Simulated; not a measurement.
Starting structure for the (11-20) surface of alpha Ga2O3 (a metastable polymorph) in its 1x1 cell (cut with top plane 3 O, bottom plane 3 O), relaxed from an ideal cut (the real face may reconstruct), outermost plane spacing 0.23 Å in the ideal cut (one of several cuts of this face), with 6 O a cell over the bulk's ratio, from a spin-polarised start.

```yaml
crystal:
  lattice:
    - [5.39898, 0.00000, 0.00000]
    - [0.66075, 7.36845, 0.00000]
    - [0.00000, 0.00000, 27.50000]
  atoms:
    - { symbol: O, position: [0.34844, 0.40156, 0.29797] }
    - { symbol: O, position: [0.65156, 0.09844, 0.29797] }
    - { symbol: O, position: [0.00000, 0.75000, 0.30631] }
    - { symbol: O, position: [0.50000, 0.75000, 0.32585] }
    - { symbol: O, position: [0.84844, 0.40156, 0.33418] }
    - { symbol: O, position: [0.15156, 0.09844, 0.33418] }
    - { symbol: Ga, position: [0.78831, 0.64416, 0.36206] }
    - { symbol: Ga, position: [0.78831, 0.14416, 0.36206] }
    - { symbol: Ga, position: [0.21169, 0.85584, 0.36206] }
    - { symbol: Ga, position: [0.21169, 0.35584, 0.36206] }
    - { symbol: O, position: [0.84844, 0.90156, 0.38993] }
    - { symbol: O, position: [0.15156, 0.59844, 0.38993] }
    - { symbol: O, position: [0.50000, 0.25000, 0.39827] }
    - { symbol: O, position: [0.00000, 0.25000, 0.41781] }
    - { symbol: O, position: [0.34844, 0.90156, 0.42614] }
    - { symbol: O, position: [0.65156, 0.59844, 0.42614] }
    - { symbol: Ga, position: [0.28831, 0.14416, 0.45402] }
    - { symbol: Ga, position: [0.28831, 0.64416, 0.45402] }
    - { symbol: Ga, position: [0.71169, 0.35584, 0.45402] }
    - { symbol: Ga, position: [0.71169, 0.85584, 0.45402] }
    - { symbol: O, position: [0.34844, 0.40156, 0.48190] }
    - { symbol: O, position: [0.65156, 0.09844, 0.48190] }
    - { symbol: O, position: [0.00000, 0.75000, 0.49023] }
    - { symbol: O, position: [0.50000, 0.75000, 0.50977] }
    - { symbol: O, position: [0.84844, 0.40156, 0.51810] }
    - { symbol: O, position: [0.15156, 0.09844, 0.51810] }
    - { symbol: Ga, position: [0.78831, 0.64416, 0.54598] }
    - { symbol: Ga, position: [0.78831, 0.14416, 0.54598] }
    - { symbol: Ga, position: [0.21169, 0.85584, 0.54598] }
    - { symbol: Ga, position: [0.21169, 0.35584, 0.54598] }
    - { symbol: O, position: [0.84844, 0.90156, 0.57386] }
    - { symbol: O, position: [0.15156, 0.59844, 0.57386] }
    - { symbol: O, position: [0.50000, 0.25000, 0.58219] }
    - { symbol: O, position: [0.00000, 0.25000, 0.60173] }
    - { symbol: O, position: [0.34844, 0.90156, 0.61007] }
    - { symbol: O, position: [0.65156, 0.59844, 0.61007] }
    - { symbol: Ga, position: [0.28831, 0.14416, 0.63794] }
    - { symbol: Ga, position: [0.28831, 0.64416, 0.63794] }
    - { symbol: Ga, position: [0.71169, 0.35584, 0.63794] }
    - { symbol: Ga, position: [0.71169, 0.85584, 0.63794] }
    - { symbol: O, position: [0.34844, 0.40156, 0.66582] }
    - { symbol: O, position: [0.65156, 0.09844, 0.66582] }
    - { symbol: O, position: [0.00000, 0.75000, 0.67415] }
    - { symbol: O, position: [0.50000, 0.75000, 0.69369] }
    - { symbol: O, position: [0.84844, 0.40156, 0.70203] }
    - { symbol: O, position: [0.15156, 0.09844, 0.70203] }
```

All values below come from PBE (plane waves to 420 eV, PAW).

Set-up: 46 atoms, Ga16O30, 11.1 Å thick at the start; mesh 5x4x1; 0.025 eV smearing; dipole correction on; all atoms relaxed; symmetry of the start imposed; spin-polarised from one start with parallel moments (other orders not tried), no spin-orbit, no U.

**Question.** Which atoms move most when this structure relaxes, how far, and what energy is gained?

**Answer.** the energy falls by 0.71 eV. The run ends with a moment of 12.0 μB a cell, a value that depends on the mesh. Moves over a fifth of the largest (Å, atoms counted from 1):

```csv
atom,Δx,Δy,Δz
O1,0.39,-0.10,0.11
O2,-0.39,0.10,0.11
O45,0.39,-0.10,-0.11
O46,-0.39,0.10,-0.11
O3,0.00,0.00,0.13
O5,0.08,0.00,0.10
O6,-0.08,0.00,0.10
O41,0.08,0.00,-0.10
O42,-0.08,0.00,-0.10
O44,0.00,0.00,-0.13
Ga8,-0.02,0.06,-0.09
Ga10,0.02,-0.06,-0.09
Ga37,-0.02,0.06,0.09
Ga39,0.02,-0.06,0.09
```

Path of the relaxation:

```csv
step,E − E_final (eV),largest force component (eV/Å)
1,0.707,1.058
2,0.445,0.736
3,0.095,0.221
4,0.022,0.084
5,0.010,0.112
7,0.002,0.039
8,0.000,0.027
9,0.000,0.018
```
